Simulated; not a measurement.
## LaF₃ (P6₃/mmc, No. 194, 8 atoms in the cell; start mp-8354; a measured phase of this formula has another space group)

The numbers are results of r²SCAN-D4 (PAW), not measurements.

Numerical settings: plane-wave cutoff 500 eV, 12×12×6 k mesh (along the axes of the cell as run), gaussian smearing 0.02 eV, scalar-relativistic PAW data made under PBE.

Cell (relaxed at this level):

```cif
data_F6La2
_chemical_formula_sum 'La2 F6'
_space_group_name_H-M_alt 'P63/mmc'
_space_group_IT_number 194
_space_group_name_Hall '-P 6c 2c'
_cell_length_a 4.15137
_cell_length_b 4.15137
_cell_length_c 7.32885
_cell_angle_alpha 90.000
_cell_angle_beta 90.000
_cell_angle_gamma 120.000
loop_
_atom_site_label
_atom_site_type_symbol
_atom_site_symmetry_multiplicity
_atom_site_Wyckoff_symbol
_atom_site_fract_x
_atom_site_fract_y
_atom_site_fract_z
_atom_site_occupancy
La1 La 2 c 0.33333 0.66667 0.25000 1
F1 F 4 f 0.66667 0.33333 0.08015 1
F2 F 2 b 0.00000 0.00000 0.25000 1
```

| Item | Value |
|---|---|
| band gap | 6.79 eV (on the SCF k mesh) |

Note: the relaxation could not lower the start's symmetry, so the cell can be a saddle point above a distorted one.

Spin–orbit coupling is not included.

Cost on a shared machine: around 2.7 core-minutes (rough).

A start named mp-… is a Materials Project structure, which need not be a measured phase.

The program is a quantum-chemistry and plane-wave code.
